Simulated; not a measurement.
WS2 (√12×√12) on PtSe2 (3×3), twisted by 30.0° (PtSe2 octahedral (1T); WS2 trigonal-prismatic (1H); layers strained to one cell)

Level of theory: PBE+D3(BJ) (plane waves to 420 eV, PAW). Scalar-relativistic, without spin–orbit coupling; with elements this heavy it can move edges by tenths of an eV. Its k-point mesh 3×3×1, Fermi–Dirac width 0.01 eV. A dipole correction is on.

The gap between facing atomic planes is 3.15 Å. The step of the vacuum level across the stack (top less bottom) is -0.02 eV, the in-plane strain of WS2 against the same sheet relaxed alone is +1.6 % and the interaction energy of the frozen layers is -25.1 meV/Å². The interaction energy without the D3 term at this geometry is +5.9 meV/Å², the PBE gap over the mesh and listed points off it is 1.07 eV and the valence and conduction edges under the vacuum level of the lower face is 5.36 and 4.29 eV. The valence and conduction offsets, upper less lower, from the shift of the potential inside the sheets is -0.04 and +0.21 eV and the pair of offsets from the separate layers' vacuum levels comes out as -0.03 and +0.22 eV.

```xyz
63
Lattice="11.1202 0.0000 0.0000 -5.5601 9.6304 0.0000 0.0000 0.0000 26.9600" Properties=species:S:1:pos:R:3 pbc="T T T"
Se     1.8331     1.0798     9.0128
Se     0.0186     4.2928     9.0128
Se    -1.8517     7.4679     9.0128
Se     5.5787     1.0827     9.0128
Se     3.7084     4.2577     9.0128
Se     1.8331     7.5001     9.0128
Se     9.2685     1.0476     9.0128
Se     7.3932     4.2900     9.0128
Se     5.5787     7.5029     9.0128
Pt     0.0000     0.0000    10.3574
Pt    -1.8534     3.2101    10.3067
Pt    -3.7067     6.4203    10.3517
Pt     3.7067     0.0000    10.3067
Pt     1.8534     3.2101    10.3517
Pt     0.0000     6.4203    10.3574
Pt     7.4135     0.0000    10.3517
Pt     5.5601     3.2101    10.3574
Pt     3.7067     6.4203    10.3067
Se    -0.0251     2.1571    11.6552
Se    -1.8556     5.3200    11.6552
Se    -3.6794     8.5735    11.6552
Se     3.7045     2.1098    11.6552
Se     1.8807     5.3634    11.6552
Se    -0.0251     8.5774    11.6552
Se     7.4408     2.1533    11.6552
Se     5.5350     5.3672    11.6552
Se     3.7045     8.5301    11.6552
S      0.9152     4.8077    14.8168
S      0.9389     8.0191    14.8168
S     -1.8534     9.6304    14.8051
S      3.7060     3.2238    14.8168
S      3.7067     6.4203    14.8051
S      6.4753     1.5976    14.8168
S      6.4990     4.8089    14.8168
S     -4.6449     8.0179    14.8168
S      9.2661     0.0137    14.8168
S     -1.8534     3.2101    14.8051
S     -1.8541     6.4339    14.8168
S      0.9389     1.5988    14.8168
W      0.0000     6.4203    16.3707
W      5.5590    -0.0061    16.3699
W      2.7859     1.6072    16.3699
W      2.7753     4.8192    16.3699
W      2.7859     8.0274    16.3699
W      5.5601     3.2101    16.3707
W      5.5590     6.4141    16.3699
W      0.0000     0.0000    16.3707
W      8.3354     1.6091    16.3699
W     -2.7742     4.8173    16.3699
W     -2.7848     8.0294    16.3699
W     -0.0011     3.2040    16.3699
S      0.9219     4.8120    17.9290
S      0.9318     8.0228    17.9290
S     -1.8534     9.6304    17.9273
S      3.7064     3.2158    17.9290
S      3.7067     6.4203    17.9273
S      6.4820     1.6019    17.9290
S      6.4919     4.8127    17.9290
S     -4.6382     8.0221    17.9290
S      9.2665     0.0057    17.9290
S     -1.8534     3.2101    17.9273
S     -1.8537     6.4259    17.9290
S      0.9318     1.6025    17.9290
```
